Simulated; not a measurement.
Consider MgSe in the rock salt structure (space group Fm-3m, No. 225; a = 5.5084 Å).

Structures relaxed with plane-wave PAW DFT at the PBE level (unnamed code 420 eV), scalar-relativistic without spin-orbit coupling.

Base:

Simulated powder pattern, Cu Kα1, λ = 1.54056 Å (kinematic, ideal powder, no thermal factors, no anomalous dispersion; the 10 strongest lines at most, above 2 %, up to 2θ = 90°):

```csv
2θ (°),I/Imax (%),hkl
28.03,51,(111)
32.48,100,(200)
46.60,72,(220)
55.26,23,(311)
57.95,25,(222)
68.02,11,(400)
75.11,9.5,(331)
77.42,31,(420)
86.48,23,(422)
```

It is then changed as follows: cell and atoms relaxed at a pressure of 0.7 GPa.

After the change:

Simulated powder pattern, Cu Kα1, λ = 1.54056 Å (kinematic, ideal powder, no thermal factors, no anomalous dispersion; the 10 strongest lines at most, above 2 %, up to 2θ = 90°):

```tsv
2θ (°)	d (Å)	I/Imax (%)	hkl
28.14	3.168	51	(111)
32.61	2.744	100	(200)
46.78	1.940	71	(220)
55.49	1.655	23	(311)
58.19	1.584	24	(222)
68.31	1.372	11	(400)
75.45	1.259	9.5	(331)
77.77	1.227	31	(420)
86.89	1.120	23	(422)
```

The indices refer to the base's conventional cell; one index is shown for lines that coincide.

Load acts through the strain it causes; cell and atoms are relaxed under it. Stability against distortions was not tested.
